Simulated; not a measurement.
## Amorphous silicon nitride (Si30N40)

It comes from a melt-quench run on a machine-learned potential (CHGNet), relaxed afterwards by DFT. N atoms were pushed apart under 1.9 Å during the dynamics, to hinder bonds among them. The hot cell started wider than the set density and was brought back towards it in steps. It is the lowest in DFT energy of 2 quenches. It is a model cell: composition and starting density were chosen by hand, and all elements were melted together. No dispersion term was used.

Methods: PBE, scalar-relativistic without spin-orbit coupling; r2SCAN, scalar-relativistic without spin-orbit coupling; HSE06, scalar-relativistic without spin-orbit coupling. Geometry, pressure, stress and energy are those of the PBE run. Its sampling: a 2×2×2 Γ-centred mesh; Fermi-Dirac width 0.02 eV; no spin polarisation. Other functionals are single points at the zone centre (r2SCAN at 500 eV; exact exchange cut at the cell's faces), free to take moments where seeds were set. At PBE the levels at the filled edge of the gap are localised (band-tail or defect states), and the nearest spread-out levels lie 3.2 eV apart at the zone centre.

The number of atoms in the cell is 70 and the density (volume relaxed, without dispersion) is 2.88 g/cm³. The volume per atom is 11.54 Å³ and the pressure on a 2×2×2 Γ-centred mesh is 0.15 GPa. The largest force and stress component on that mesh (the relaxation ran on the zone centre alone) comes out as 0.09 eV/Å and 4.6 GPa and the energy relative to beta Si3N4 (lowest mix at this level among the phases computed, not always the ambient ones) is 0.331 eV/atom. The level gap on a 2×2×2 Γ-centred mesh (PBE) is 2.33 eV. The level gap at the zone centre (PBE) is 2.38 eV, the level gap at the zone centre (r2SCAN) is 2.83 eV and the level gap at the zone centre (HSE06) is 3.75 eV.

Bonds are counted up to Si-Si 2.60 Å, Si-N 2.36 Å, N-N 1.70 Å. Two cations that share two anions don't count as bonded, nor two that share one unless they lie closer than Si-Si 2.38 Å.

```yaml
Mean coordination of Si by anions: 4.10 (27 with 4, 3 with 5)
Mean coordination of N: 3.08 (1 with 2, 35 with 3, 4 with 4)
Mean Si-N bond: 1.775 Å (spread 0.086 Å, 123 counted)
Bond angle at Si: mean 108.7°, spread 15.1°
```

Its density started from a set value of 2.93 g/cm³. The simulated quench (nominally 91 K/ps over its main leg) is rapid and tends to freeze in more defects than a deposited or slowly cooled glass has. One small periodic cell is one sample of the glass; other quenches scatter about these values. The volume was free in the relaxation, at fixed shape. Stress components on the final sampling reach 4.6 GPa.
